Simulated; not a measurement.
A run: HfSiO4 with a change (P = −2 GPa); r2SCAN (PAW, without spin-orbit coupling).

Input:

Input:
```yaml
crystal:
  lattice:
    - [-3.2963461319, 3.2963461319, 2.988696268]
    - [3.2963461319, -3.2963461319, 2.988696268]
    - [3.2963461319, 3.2963461319, -2.988696268]
  atoms:
    - { symbol: O, position: [0.1353701202, 0.3198771444, 0.8154929758] }
    - { symbol: O, position: [0.6146298798, 0.9301228556, 0.6845070242] }
    - { symbol: O, position: [0.2456158314, 0.9301228556, 0.3154929758] }
    - { symbol: O, position: [0.5043841686, 0.3198771444, 0.1845070242] }
    - { symbol: O, position: [0.6801228556, 0.8646298798, 0.1845070242] }
    - { symbol: O, position: [0.0698771444, 0.7543841686, 0.6845070242] }
    - { symbol: O, position: [0.0698771444, 0.3853701202, 0.3154929758] }
    - { symbol: O, position: [0.6801228556, 0.4956158314, 0.8154929758] }
    - { symbol: Si, position: [0.5, 0.5, 0] }
    - { symbol: Si, position: [0.25, 0.75, 0.5] }
    - { symbol: Hf, position: [0.75, 0.25, 0.5] }
    - { symbol: Hf, position: [0, 0, 0] }
basis: { ecutwfc: 500, ecutrho_ratio: 4, xc_grid: 4, fft_grid_basis: typed }
kpoints: { mp_grid: { grid: [6, 6, 6] } }
hamiltonian:
  xc: r2scan
  dispersion: none
  pseudopotentials: { kind: paw }
scf: { occupations: { method: fermi_dirac, width: 0.05 } }
relax: { f_tol: 0.01, max_steps: 60, cell: { stress_tol: 0.02, p_target: -2.0 } }
output: { forces: true, stress: true }
checkpoint: { write: state.ck, write_every: 1000 }
```

Output (explanatory and most iteration lines left out):

```
Relaxation: its limit of steps is 60 (relax.max_steps)
Pseudopotential: O, paw, valence charge 6
Pseudopotential: Si, paw, valence charge 4
Pseudopotential: Hf, paw, valence charge 26
Crystal: 12 atoms, lattice volume = 129.899 Å³
Basis set: ecut = 500 eV, 3259 PW (Γ), exchange–correlation on 180×180×180 points (64 copies of the dense FFT grid, shifted against one another)
Bands: 66, of which v1, the nominal top of the filled ones, is band 54 counted from 1 (53 counted from 0)
Symmetry: 16 space group operations
Space group: I41/amd (ITA 141), of the structure as read, at distance tolerance 5.1e-5 Å
k-points: 30 of 216
Functional: x = r2scan, c = r2scan; τ floored in thin density (d = 2e-4 eV/Å³)
SCF iter   1: F=—  HF=-37313.258893 eV  |F-HF|=—  |Δ(HF+E_count)|=         —  Δρ=9.52e-3  dr2=1.01e-1  dr2_τ=9.68e-1  ethr=1.77e-3  ⟨swp⟩=6.4  Hψ=8188  notcnv=0  defer=4
SCF iter   2: F=—  HF=-37313.534318 eV  |F-HF|=—  |Δ(HF+E_count)|=   2.75e-1  Δρ=5.52e-3  dr2=2.84e-2  dr2_τ=3.45e-3  ethr=9.33e-5  ⟨swp⟩=2.5  Hψ=4156  notcnv=0  defer=120
SCF 1 converged in 8 iterations: F = -37313.533251 eV  dr2 = 3.39e-9
relax step   1: F+E_penalty+E_count = -37313.53325137 eV  Δ(F+E_penalty+E_count) = +0.000e0 eV  max|allowed force component| = 3.835e-3 eV/Å  Δτ_max = 0.0000 Å  P = -1.001 GPa  Ω = 129.899 Å³  (8 SCF iters, dr2 threshold 1.00e-7 eV, accepted)
[... steps on the carried basis left out ...]
relax step   5: F+E_penalty+E_count = -37313.52792770 eV  Δ(F+E_penalty+E_count) = -2.883e-4 eV  max|allowed force component| = 5.717e-3 eV/Å  Δτ_max = 0.0000 Å  P = -2.004 GPa  Ω = 130.470 Å³  stress off target by 9.57e-3 GPa  SCF on the basis re-selected at this cell (its energy is not comparable with the rows above)  (6 SCF iters)
SCF converged after 6 iterations
Free energy (F): -37313.527928 eV
Internal energy: -37313.527928 eV  (E = F + TS)
E sigma→0 (E₀):  -37313.527928 eV
Fermi energy:    12.400073 eV
--- Forces (eV/Å), atoms counted from 1 ---
  atom   1  O      0.00000000     0.00571738    -0.00344523
  atom   2  O      0.00000000    -0.00571738     0.00344523
  atom   3  O      0.00000000     0.00571738     0.00344523
  atom   4  O      0.00000000    -0.00571738    -0.00344523
  atom   5  O     -0.00571738     0.00000000     0.00344523
  atom   6  O     -0.00571738     0.00000000    -0.00344523
  atom   7  O      0.00571738     0.00000000    -0.00344523
  atom   8  O      0.00571738     0.00000000     0.00344523
  atom   9  Si     0.00000000    -0.00000000     0.00000000
  atom  10  Si     0.00000000    -0.00000000     0.00000000
  atom  11  Hf    -0.00000000    -0.00000000     0.00000000
  atom  12  Hf    -0.00000000    -0.00000000     0.00000000
--- Stress (GPa, compression-positive) ---
       -2.009569       0.000000      -0.000000
        0.000000      -2.009569      -0.000000
        0.000000       0.000000      -1.991584
  P = ⅓ Tr σ = -2.0036 GPa (-20.036 kbar)
--- Relaxed structure (4 steps of the walk, 4 accepted, 1 SCFs on fresh bases) ---
  cell:  # Å, volume = 130.4705 Å³
    - [-3.3019569201157393, 3.3019569201157393, 2.991640718254964]
    - [3.3019569201157393, -3.3019569201157393, 2.991640718254964]
    - [3.3019569201157393, 3.3019569201157393, -2.991640718254964]
  atoms:
    - { symbol: O, position: [0.13547830168389136, 0.31983338503910835, 0.8156449166447832] }
    - { symbol: O, position: [0.6145216983161087, 0.9301666149608918, 0.6843550833552171] }
    - { symbol: O, position: [0.2458115316056748, 0.9301666149608918, 0.3156449166447831] }
    - { symbol: O, position: [0.5041884683943252, 0.3198333850391082, 0.184355083355217] }
    - { symbol: O, position: [0.6801666149608917, 0.8645216983161087, 0.184355083355217] }
    - { symbol: O, position: [0.06983338503910824, 0.7541884683943252, 0.6843550833552169] }
    - { symbol: O, position: [0.06983338503910827, 0.38547830168389136, 0.31564491664478317] }
    - { symbol: O, position: [0.6801666149608918, 0.49581153160567487, 0.8156449166447832] }
    - { symbol: Si, position: [0.49999999999999994, 0.49999999999999994, 7.880142439459048e-21] }
    - { symbol: Si, position: [0.24999999999999997, 0.7500000000000001, 0.5000000000000001] }
    - { symbol: Hf, position: [0.7500000000000001, 0.24999999999999997, 0.5000000000000001] }
    - { symbol: Hf, position: [1.874316495676989e-21, -1.5518323910442934e-21, 7.880142439459069e-21] }
```

Relaxations can't break the symmetry they start with, and stability was not tested.
